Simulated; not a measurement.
Cost and result by functional for the surface energy of the (11-20) surface of Y2C in its 1x1 cell (cut with top plane C + 2 Y, bottom plane C + 2 Y), outermost plane spacing 1.80 Å in the ideal cut, in the program (plane waves, PAW). Single points on the PBE structure, on one kind of machine; costs are rough ratios of the slab run's core time (references not counted) to the cheapest single point. r2SCAN's cost holds its higher cutoff (500 against 420 eV). Differences are taken against r2SCAN for comparison alone: no measured value is at hand, so the table doesn't rank accuracy.

Set-up: 21 atoms, C7Y14, 10.8 Å thick at the start; mesh 7x6x1; 0.1 eV smearing; dipole correction on; all atoms relaxed; start symmetry kept, larger cells not searched; no spin, no spin-orbit, no U. These notes are the PBE run's.

```json
[
 {"functional": "LDA", "relative cost": "1", "surface energy (J/m²)": "1.42", "less r2SCAN (J/m²)": "0.02"},
 {"functional": "PBEsol", "relative cost": "1", "surface energy (J/m²)": "1.37", "less r2SCAN (J/m²)": "-0.03"},
 {"functional": "r2SCAN", "relative cost": "2", "surface energy (J/m²)": "1.40", "less r2SCAN (J/m²)": "0.00"},
 {"functional": "PBE (the relaxed run's value)", "relative cost": "–", "surface energy (J/m²)": "1.26", "less r2SCAN (J/m²)": "-0.14"}
]
```

The values span 0.16 J/m², while the single points' costs differ by a factor of roughly 2. Differences are of unrounded values.

The program is a first-principles code.
